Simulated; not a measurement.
N vacancy (broken-bond start) in wurtzite AlN (start: the N site; a neighbour pushed 0.95 Å away from the vacancy, along c; 192-site cell, 2×2×1 shifted sampling). Calculation: PBE, PAW (plane waves to 420 eV). Total energies of the localised charge states, counted from that of charge +2, and their image corrections (point charge with alignment); the host's valence-band maximum lies at 6.946 eV on the cells' energy zero and its gap is 4.03 eV.

```csv
charge,moment (μB),E − E(first) (eV),correction (eV)
+2,1.0,0.000,0.597
+1,not spin-polarised,7.593,0.136
0,1.0,17.953,0.000
```

Question: Derive the transition levels above the valence-band maximum and say which of them are thermodynamic.

Answer: A level is the Fermi energy at which two charges have equal formation energy: ε(q/q′) = [E(q′) + corr(q′) − E(q) − corr(q)] / (q − q′) − E_VBM.
ε(+2/+1) = [(7.593 + 0.136) − (0.000 + 0.597)] / 1 − 6.946 = 0.19 eV
ε(+1/0) = [(17.953 + 0.000) − (7.593 + 0.136)] / 1 − 6.946 = 3.28 eV
Thermodynamic levels at least 0.1 eV inside the gap: (+2/+1) at 0.19 eV; (+1/0) at 3.28 eV. They hold to tenths of an eV in this cell. Charges with a result: +2, +1, 0. Others weren't obtained, and one of them could lie lower, also by skipping a charge. The geometries come from one start. Flagged in the runs: a host whose relaxation on this sampling wasn't shown to rest.
